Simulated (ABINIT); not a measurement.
## ABINIT on VI2 (P3m1, 3 atoms in the cell)

No slip was planted in this input, yet its SCF did not converge at the first settings. Method: DFT, PBEsol, plane waves, PAW (JTH v2.0 PBE PAW, files made for PBE).

Input:

```
# VI2, JTH v2.0 PBE PAW
pp_dirpath "./"
pseudos "V.GGA_PBE-JTH.xml, I.GGA_PBE-JTH.xml"
acell 3*1.0 Angstrom
rprim
         4.1287192661    0.0000001882    0.0000000000
        -2.0643597961    3.5755756754    0.0000000000
         0.0000000000    0.0000000000    7.1405980000
natom 3
ntypat 2
znucl 23 53
typat 1 2 2
xcart
         0.0000000000    0.0000000000    0.0944834097
         3.9010742265    2.2522864920   10.4825038494
        -0.0000002054    4.5045726282    3.0112707366
ecut 60 Ry
pawecutdg 120 Ry
ixc -116133
nsppol 2
spinat
      0 0 2
      0 0 0
      0 0 0
occopt 3
tsmear 0.05 eV
nband 21
kptopt 1
ngkpt 3 3 2
nshiftk 1
shiftk 0 0 0
nstep 100
tolvrs 1.0e-11
prtwf 0
prtden 0
prtvol 1
enunit 1
```

The program printed (abridged):

```
--- !BeginCycle
solver: {iscf: 17, nstep: 100, nline: 4, wfoptalg: 10, }
tolerances: {tolvrs: 1.00E-11, }
...

     iter   Etot(hartree)     deltaE(h) residm    nres2    magn
 ETOT  1  -95.207938191096    -9.52E+01 5.58E-01 2.34E+01 2.996
 ETOT  2  -95.398945843906    -1.91E-01 9.91E-03 1.27E+01 2.997
 ETOT  3  -95.385283493265     1.37E-02 6.16E-03 5.31E+00 3.000
 ETOT  4  -95.375362831423     9.92E-03 6.05E-03 1.16E+00 3.000
 ETOT  5  -95.359155954392     1.62E-02 1.30E-02 1.44E-01 3.000
   [... 91 lines left out ...]
 ETOT 97  -95.309460787332     3.68E-02 1.72E-02 7.18E-04 3.000
 ETOT 98  -95.309829182741    -3.68E-04 3.13E-03 5.66E-04 3.000
 ETOT 99  -95.296745831656     1.31E-02 2.40E-03 6.39E-04 3.000
 ETOT  100  -95.325839864966    -2.91E-02 1.13E-02 7.16E-04 3.000

 Cartesian components of stress tensor (hartree/bohr^3)
  sigma(1 1)= -2.45682125E-05  sigma(3 2)=  0.00000000E+00
  sigma(2 2)= -2.45682123E-05  sigma(3 1)=  0.00000000E+00
  sigma(3 3)= -2.03230610E-04  sigma(2 1)=  1.79643206E-13
 scprqt:  WARNING -
  nstep=  100 was not enough SCF cycles to converge;
  density residual=  7.163E-04 exceeds tolvrs=  1.000E-11

 Integrated electronic and magnetization densities in atomic spheres:
 Radius=ratsph(iatom), smearing ratsm=  0.0000. Diff(up-dn)=approximate z local magnetic moment.
 Atom    Radius    up_density   dn_density  Total(up+dn)  Diff(up-dn)
    1   2.21063     6.770198     4.281125     11.051323     2.489074
   [... lines left out ...]
 Total magnetization (from the atomic spheres):             2.268957
 Total magnetization (exact up - dn):                       3.000000
   [... lines left out ...]
 Fermi (or HOMO) energy (eV) =  -0.95693   Average Vxc (eV)=   4.11289
 Eigenvalues (   eV  ) for nkpt=   6  k points, SPIN UP:
 prteigrs : prtvol=0 or 1, do not print more k-points.

 Eigenvalues (   eV  ) for nkpt=   6  k points, SPIN DOWN:
 prteigrs : prtvol=0 or 1, do not print more k-points.

--- !EnergyTerms
kinetic             :  1.66203176142443E+01
hartree             :  3.83139491182571E+01
xc                  : -1.21615571239043E+01
Ewald energy        : -4.84694423959927E+01
psp_core            :  7.15483222755194E+00
local_psp           : -9.72542927789646E+01
internal            : -9.53749810229820E+01
'-kT*entropy'       : -1.40262708410097E-06
total_energy        : -9.53749824256091E+01
total_energy_eV     : -2.59528525742400E+03
...

-Cartesian components of stress tensor (GPa)         [Pressure=  2.4750E+00 GPa]
- sigma(1 1)= -7.22821645E-01  sigma(3 2)=  0.00000000E+00
- sigma(2 2)= -7.22821639E-01  sigma(3 1)=  0.00000000E+00
- sigma(3 3)= -5.97924996E+00  sigma(2 1)=  5.28528471E-09

 Calculation completed.
```

Problem. Which changes of the settings bring the SCF to convergence?

Solution. Other changes might work too. Of those tried here, each made alone, two brought convergence: npulayit: default → 4, or tsmear: 0.05 eV → 0.2 eV.

```tsv
change	ending	iterations	free energy with smearing term (eV/atom)	net moment (μB/atom)
diemac: 1e+06 written out (the default, so no real change)	not converged	100	–	–
npulayit: default → 4	converged	95	-865.3757	1.00
diemix: default → 0.2	not converged	100	–	–
diemix: default → 0.6	not converged	100	–	–
tsmear: 0.05 eV → 0.2 eV	converged	91	-865.3885	0.99
```

Convergence isn't the whole cure here: both converged runs ended in a low-spin state with about 1 μB per V atom, while the failed run stayed at 3 μB, the high-spin moment expected of V²⁺ (d³) in octahedral iodide. Their energies should therefore not be taken for the ground state's without a converged high-spin run to compare with.

With one V atom in the cell, only ferromagnetic order was possible; antiferromagnetic orders were not tried. These are the values that this program gave, and no reference: the one-centre exchange-correlation terms come from a truncated expansion.

The starting cell comes from a database of computed structures (which also holds hypothetical and non-ambient phases and stackings), without a prior relaxation at this level. Its lattice was rescaled by up to half a per cent. One atom was moved a little off its site on purpose.
